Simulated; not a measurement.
Y under a change: x(Sc) = 0.5, 8 atoms, Pm

Base system: Y in the hcp (Mg type) structure (space group P6_3/mmc, No. 194; a = 3.656 Å, c = 5.679 Å).

The other end (x = 1) is Sc in the hcp (Mg type) structure (space group P6_3/mmc, No. 194): 24.65 Å³/atom, gap zero.

Now apply this change: a fraction x = 0.5 of the Y sites is given to Sc, ordered in a cell of 8 atoms (starting symmetry Pm) and fully relaxed.

Calculations: PBE (PAW, without spin-orbit coupling). k-mesh 6×13×6 (Γ-centred); smearing 0.05 eV (Fermi–Dirac), for the changed cell.

The volume per atom drops by 4.22 Å³ to 28.64 Å³ and the density shrinks by 0.61 g/cm³ to 3.88 g/cm³. The shortest interatomic distance decreases by 0.300 Å to 3.238 Å and the band gap stays zero. The mixing energy comes out as +0.03 eV/atom (to 0.01 eV only: unlike meshes or grids) and the deviation of the volume from the linear (Vegard-type) interpolation is -0.4 %.

These are small ordered cells, not random alloys; other orderings at the same x differ. Whether these cells are dynamically stable was not tested. The final runs are not spin-polarised. YSc has a high density of states at the Fermi level and may be magnetic at this level.
